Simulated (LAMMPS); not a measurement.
LAMMPS input (classical MD, pair style eam/alloy, file AlCu.eam.alloy):

```
units metal
atom_style atomic
atom_modify map array
boundary p p p
read_data cell.data
pair_style eam/alloy
pair_coeff * * AlCu.eam.alloy Al Cu
mass 1 26.9815
mass 2 63.5460
neighbor 1.5 bin
neigh_modify every 1 delay 0 check yes one 6000 page 200000
timestep 0.002
compute xu all property/atom xu yu zu
thermo_style custom step temp pe etotal enthalpy press vol lx ly lz
thermo_modify norm no flush no
thermo 1000
fix br all box/relax aniso 0 vmax 0.001
min_style cg
minimize 0 0.0001 3000 15000
unfix br
velocity all create 488 5687022 dist gaussian mom yes
fix md0 all npt temp 488 1561.6 0.1 iso 30000 30000 1.0 drag 2.0
run 1500
unfix md0
fix md0 all npt temp 1561.6 1561.6 0.1 iso 30000 30000 1.0 drag 2.0
run 1000
unfix md0
fix md0 all npt temp 1561.6 1561.6 0.1 iso 30000 30000 1.0
run 3000
unfix md0
fix md0 all nvt temp 1561.6 1370 0.1
run 2000
unfix md0
fix md0 all npt temp 1370 1370 0.1 iso 0 0 1.0 drag 1.0
run 5000
unfix md0
fix md0 all npt temp 1370 1370 0.1 iso 0 0 1.0
run 15000
unfix md0
change_box all x final 0 42.99804 y final 0 42.99501 z final 0 42.99959 remap units box
fix md0 all nvt temp 1370 1370 0.1
run 1500
unfix md0
fix vis all ave/time 2 1 2 c_thermo_press[*] file press.txt
fix md0 all nvt temp 1370 1370 1.0
run 30000
unfix md0
unfix vis
fix md0 all nve
run 4000
unfix md0
```

The data file holds a crystal, Al (fcc) with 10 % of Al sites Cu, 4000 atoms. The run melts it at 1561.6 K under 30000 bar, cools the melt to 1370 K within a few picoseconds and then holds it at 1370 K and 0 GPa.

End of the log (thermodynamic rows thinned):

```
# run of 30000 steps: all nvt temp 1370 1370 1.0
   Step         temp           pe       etotal        press          vol           lx           ly           lz
  32050      1375.76     -12320.5     -11609.4      1644.56      79493.4       42.998       42.995      42.9996
  33250       1345.6     -12334.5     -11638.9     -507.758      79493.4       42.998       42.995      42.9996
  34450      1369.65     -12328.6     -11620.6      119.616      79493.4       42.998       42.995      42.9996
  35650      1341.82     -12333.7     -11640.1      101.157      79493.4       42.998       42.995      42.9996
  36850      1357.11       -12324     -11622.5      518.794      79493.4       42.998       42.995      42.9996
  38050      1375.97     -12335.3       -11624     -798.698      79493.4       42.998       42.995      42.9996
  39250      1347.13     -12344.7     -11648.4      -1031.4      79493.4       42.998       42.995      42.9996
  40450      1394.91     -12337.2     -11616.2     -276.468      79493.4       42.998       42.995      42.9996
  41650      1360.33       -12343     -11639.9     -959.767      79493.4       42.998       42.995      42.9996
  42850      1368.25     -12320.3       -11613      773.749      79493.4       42.998       42.995      42.9996
  44050      1351.33     -12330.2     -11631.7     -353.208      79493.4       42.998       42.995      42.9996
  45250       1374.7       -12336     -11625.4     -44.5618      79493.4       42.998       42.995      42.9996
  46450      1382.42     -12335.5     -11620.9      245.979      79493.4       42.998       42.995      42.9996
  47650      1338.61     -12328.4     -11636.4      873.525      79493.4       42.998       42.995      42.9996
  48850      1400.31     -12339.3     -11615.4     -387.935      79493.4       42.998       42.995      42.9996
  50050      1366.86     -12332.6     -11626.1     -942.443      79493.4       42.998       42.995      42.9996
  51250      1331.18     -12345.7     -11657.6     -1478.36      79493.4       42.998       42.995      42.9996
  52450      1387.65     -12335.3       -11618     -648.808      79493.4       42.998       42.995      42.9996
  53650      1365.67     -12336.9     -11630.9     -790.318      79493.4       42.998       42.995      42.9996
  54850      1361.88     -12335.1     -11631.1      -944.54      79493.4       42.998       42.995      42.9996
  56050      1378.96     -12336.1     -11623.3      331.337      79493.4       42.998       42.995      42.9996
  57250      1362.25     -12341.8     -11637.6     -1356.22      79493.4       42.998       42.995      42.9996
  58450      1373.57     -12322.1     -11612.1      1411.99      79493.4       42.998       42.995      42.9996
  59650      1368.34       -12342     -11634.7     -1039.75      79493.4       42.998       42.995      42.9996
  60850      1350.51     -12331.9     -11633.8     -916.519      79493.4       42.998       42.995      42.9996
# run of 4000 steps: all nve
   Step         temp           pe       etotal        press          vol           lx           ly           lz
  62002      1400.28     -12334.6     -11610.7     -806.887      79493.4       42.998       42.995      42.9996
  62162      1379.47     -12323.8     -11610.7      385.058      79493.4       42.998       42.995      42.9996
  62322      1371.47     -12319.6     -11610.7      825.293      79493.4       42.998       42.995      42.9996
  62482      1376.13     -12322.1     -11610.7      486.832      79493.4       42.998       42.995      42.9996
  62642      1379.33     -12323.7     -11610.7     -88.6492      79493.4       42.998       42.995      42.9996
  62802      1408.04     -12338.6     -11610.7     -187.509      79493.4       42.998       42.995      42.9996
  62962      1392.67     -12330.6     -11610.7      363.954      79493.4       42.998       42.995      42.9996
  63122      1379.02     -12323.5     -11610.7       1263.5      79493.4       42.998       42.995      42.9996
  63282      1365.13     -12316.3     -11610.7      1194.64      79493.4       42.998       42.995      42.9996
  63442      1369.44     -12318.6     -11610.7      1850.15      79493.4       42.998       42.995      42.9996
  63602      1392.92     -12330.7     -11610.7      545.625      79493.4       42.998       42.995      42.9996
  63762      1382.89     -12325.5     -11610.7      968.304      79493.4       42.998       42.995      42.9996
  63922      1386.68     -12327.5     -11610.7      659.623      79493.4       42.998       42.995      42.9996
  64082      1392.36     -12330.4     -11610.7      163.903      79493.4       42.998       42.995      42.9996
  64242      1378.37     -12323.2     -11610.7       810.43      79493.4       42.998       42.995      42.9996
  64402       1384.1     -12326.1     -11610.7      761.575      79493.4       42.998       42.995      42.9996
  64562      1396.52     -12332.5     -11610.7     -210.955      79493.4       42.998       42.995      42.9996
  64722      1391.96     -12330.2     -11610.7      508.635      79493.4       42.998       42.995      42.9996
  64882      1390.14     -12329.3     -11610.7      1164.01      79493.4       42.998       42.995      42.9996
  65042      1377.64     -12322.8     -11610.7      403.557      79493.4       42.998       42.995      42.9996
  65202       1383.9       -12326     -11610.7        768.8      79493.4       42.998       42.995      42.9996
  65362      1401.14       -12335     -11610.7     -432.654      79493.4       42.998       42.995      42.9996
  65522      1380.81     -12324.4     -11610.7      146.296      79493.4       42.998       42.995      42.9996
  65682      1387.49     -12327.9     -11610.7      415.163      79493.4       42.998       42.995      42.9996
  65842      1384.89     -12326.5     -11610.7      1106.76      79493.4       42.998       42.995      42.9996
```

```yaml
state_found: liquid
density: 2.5600 ± 0.0006 g/cm³
volume_per_atom: 19.874 ± 0.004 Å³
enthalpy_per_atom: -2.9060 ± 0.0003 eV
first peak of g(r), Al-Cu: 2.65 Å, height 2.6
coordination number of Al by Cu: 1.24 (counted to 3.86 Å)
```
